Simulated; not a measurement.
The parent structure is Ag in the fcc (Cu type) structure (space group Fm-3m, No. 225; a = 4.148 Å; relaxed with 0.1 eV smearing). Axes: x, y, z lie along the cube axes.

All numbers come from DFT with PBE, PAW potentials and a 420 eV plane-wave cutoff, spin-orbit coupling left out.

Strains are applied to the cell and any free atomic positions relax; under stress the whole cell relaxes.

One change was made to it. Results:

| quantity | base | after |
|---|---|---|
| energy relative to the base (free energy F) | 0 meV/atom | +9.2 meV/atom |
| volume per atom | 17.85 Å³ | 18.10 Å³ |

Q: Which of these changes matches the shifts?
A) uniaxial strain ε_yy = −0.41 %
B) strain tensor (xx, yy, zz, yz, xz, xy) = (−0.65, −1.01, +2.52, +0.19, −0.12, +0.50) %
C) uniaxial stress, 3 GPa tension along x

A: C, uniaxial stress, 3 GPa tension along x. For comparison, the energy relative to the base in the other runs: strain tensor (xx, yy, zz, yz, xz, xy) = (−0.65, −1.01, +2.52, +0.19, −0.12, +0.50) % gives +1.8 meV/atom; uniaxial strain ε_yy = −0.41 % gives +0.1 meV/atom.

Stability under load was not tested beyond the relaxation.
